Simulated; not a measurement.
# Worked example: self-consistent single point of CaAlSiH (P1, 4 atoms in the cell) in the unnamed code

Computed with PBEsol, PAW files made with PBE (plane waves; the unnamed code).

The input file:

Unnamed-code input:
```yaml
# CaAlSiH
crystal:
  lattice:
    - [4.143280, 0.000000, 0.000000]
    - [-2.071640, 3.588186, 0.000000]
    - [0.000000, 0.000000, 4.698230]
  atoms:
    - { symbol: Ca, position: [-0.004675, -0.000999, 0.998464] }
    - { symbol: Al, position: [0.669275, 0.329216, 0.458679] }
    - { symbol: Si, position: [0.331899, 0.667518, 0.567235] }
    - { symbol: H, position: [0.670168, 0.337598, 0.082322] }
basis:
  ecutwfc: 30.9 Ry
kpoints:
  mp_grid: { grid: [8, 8, 6] }
hamiltonian:
  xc: pbesol
  pseudopotentials: { paw: { folder: ./paw }, kind: paw }
scf:
  occupations: { method: fermi_dirac, width: 0.0015 Ry }
output:
  forces: true
  eigenvalues: true
  stress: true
```

The program printed (abridged):

```
WARN dft: RAYON_NUM_THREADS=1 ignored (pool sized by the plan → 1); use --threads N
Pseudopotentials: kind: paw
Pseudopotential: Ca, paw, valence charge 10
Pseudopotential: Al, paw, valence charge 3
Pseudopotential: Si, paw, valence charge 4
Pseudopotential: H, paw, valence charge 1
Crystal: 4 atoms, lattice volume = 69.848 Å³
Basis set: ecut = 420.4159175005146 eV, 1347 PW (Γ), exchange–correlation on 60×60×64 points (8 copies of the dense FFT grid, shifted against one another)
Bands: 13, of which v1, the nominal top of the filled ones, is band 9 counted from 1 (8 counted from 0)
Symmetry: 1 space group operations
Space group: P1 (ITA 1), of the structure as read, at distance tolerance 4.1e-5 Å
k-points: 196 of 384 (time reversal used)
PAW frozen core: Ca, regenerated for the run's functional, and the local potential with it
PAW frozen core: Al, regenerated for the run's functional, and the local potential with it
PAW frozen core: Si, regenerated for the run's functional, and the local potential with it
Initial density: superposition of atomic densities (chi_scale 0.1, normalization cell, long waves kept (reshape's long-wave potential 0.00 eV rms))
Initial wavefunctions: pseudopotential atomic-orbital guess
Eigensolver: davidson
Functional: x = pbesol(κ = 0.804, μ = 0.12345679012345678), c = pbesol(β = 0.046)
SCF iter   1: F=—  HF=-2957.355018 eV  |F-HF|=—  |Δ(HF+E_count)|=         —  Δρ=3.63e-2  dr2=8.75e-1  ethr=3.10e-3  ⟨swp⟩=7.6  Hψ=19094  notcnv=0
all-band conjugate gradients solve this SCF's bands
preconditioner: auto → none
SCF iter   2: F=—  HF=-2957.096972 eV  |F-HF|=—  |Δ(HF+E_count)|=   2.58e-1  Δρ=1.39e-2  dr2=1.04e-1  ethr=3.10e-3  ⟨swp⟩=2.3  Hψ=5633  notcnv=0
SCF iter   3: F=—  HF=-2957.070601 eV  |F-HF|=—  |Δ(HF+E_count)|=   2.64e-2  Δρ=2.75e-3  dr2=6.62e-3  ethr=5.79e-4  ⟨swp⟩=2.3  Hψ=4107  notcnv=0
SCF iter   4: F=—  HF=-2957.069504 eV  |F-HF|=—  |Δ(HF+E_count)|=   1.10e-3  Δρ=9.16e-4  dr2=1.39e-3  ethr=3.68e-5  ⟨swp⟩=2.7  Hψ=4665  notcnv=0
SCF iter   5: F=—  HF=-2957.069112 eV  |F-HF|=—  |Δ(HF+E_count)|=   3.93e-4  Δρ=1.70e-4  dr2=1.49e-5  ethr=7.70e-6  ⟨swp⟩=2.4  Hψ=3957  notcnv=0
SCF iter   6: F=—  HF=-2957.069132 eV  |F-HF|=—  |Δ(HF+E_count)|=   2.06e-5  Δρ=4.39e-5  dr2=8.35e-7  ethr=8.28e-8  ⟨swp⟩=2.5  Hψ=4086  notcnv=0
SCF iter   7: F=—  HF=-2957.069133 eV  |F-HF|=—  |Δ(HF+E_count)|=   3.26e-7  Δρ=1.15e-5  dr2=1.57e-7  ethr=5.56e-10  ⟨swp⟩=6.5  Hψ=14520  notcnv=0
SCF iter   8: F=-2957.069133 eV  HF=-2957.069133 eV  |F-HF|=6.15e-10  |Δ(HF+E_count)|=   2.63e-8  Δρ=2.77e-6  dr2=4.18e-9  ethr=5.56e-10  ⟨swp⟩=5.0  Hψ=10910  notcnv=0
SCF 1 converged in 8 iterations: F = -2957.069133 eV  dr2 = 4.18e-9
SCF converged after 8 iterations
Free energy (F): -2957.069133 eV
Harris-Foulkes:  -2957.069133 eV  (|F-HF|=6.15e-10)
Internal energy: -2957.069125 eV  (E = F + TS)
E sigma→0 (E₀):  -2957.069129 eV
Entropy (-TS):   -0.000007 eV (-0.002 meV/atom)
Fermi energy:    6.944187 eV
--- Per-component energies (eV) ---
  E_band       = -134.779513
  E_kinetic    = 329.492267
  E_local      = -828.155285  (includes V_loc(G=0)·N_el)
  E_nonlocal   = 124.671556
  E_hartree    = 281.841541
  E_xc         = -228.497896
  E_vxc        = -246.340173  (∫ρ·V_xc dr)
  E_paw        = -1798.735853  (= ΣΔE_a)
  E_vpaw       = -78.129422  (= ΣTr[D̂ρ^β])
  E_aug_tail   = -0.000889  (compensation charges beyond the density's cutoff)
  E_ewald      = -837.854060
  E_core_change = 0.169494  (= ΣΔE_core)
  E_smearing   = -0.000007  (= −TS)
  E_closure    = 0.000000  (closes the sum)
  Σ components = -2957.069133   (vs F -2957.069133, Δ=0.00e0)
--- Forces (eV/Å), atoms counted from 1 ---
  atom   1  Ca     0.06638980     0.00074515     0.03394859
  atom   2  Al    -0.27507343     0.17788042    -0.03678392
  atom   3  Si     0.22554587    -0.14245895    -0.00963157
  atom   4  H     -0.01686318    -0.03616498     0.01245542
  max |Σ_I F_I| component: 1.15e-5 eV/Å
--- Stress (GPa, compression-positive) ---
       -1.861405       0.277729       0.215751
        0.277728      -1.488144      -0.048943
        0.215751      -0.048945      -2.006907
  P = ⅓ Tr σ = -1.7855 GPa (-17.855 kbar)
  The stress holds the Pulay correction. Without it, at fixed plane waves, as pw.x and ABINIT print it: P = -1.8111 GPa
--- Band table (eV; the first three rows and the last of 196) ---
  k-point 0: bands = ["-34.1960", "-15.3477", "-15.2503", "-15.2484", "-3.1628", "2.2892", "4.8444", "5.8088", "5.9405", "8.2843", "9.2859", "9.3997", "10.1894"]
  k-point 1: bands = ["-34.1959", "-15.3526", "-15.2500", "-15.2481", "-3.0298", "1.6728", "5.4392", "5.9025", "6.0379", "8.4854", "8.7819", "8.8787", "10.1067"]
  k-point 2: bands = ["-34.1957", "-15.3624", "-15.2493", "-15.2475", "-2.7069", "0.7202", "6.1191", "6.2666", "6.3687", "8.2939", "8.3922", "8.9232", "9.3605"]
  k-point 195: bands = ["-34.1906", "-15.3505", "-15.3291", "-15.2647", "-0.9937", "0.8627", "2.0816", "4.6491", "4.6937", "7.7596", "9.4078", "10.6782", "10.7425"]
```

The run converged in 8 iterations.

The starting cell comes from a database of computed structures (which also holds hypothetical and non-ambient phases and stackings), without a prior relaxation at this level. Its atoms were displaced at random from the sites of space group no. 156. The unnamed code's pressure includes its estimate of the finite-basis (Pulay) stress.
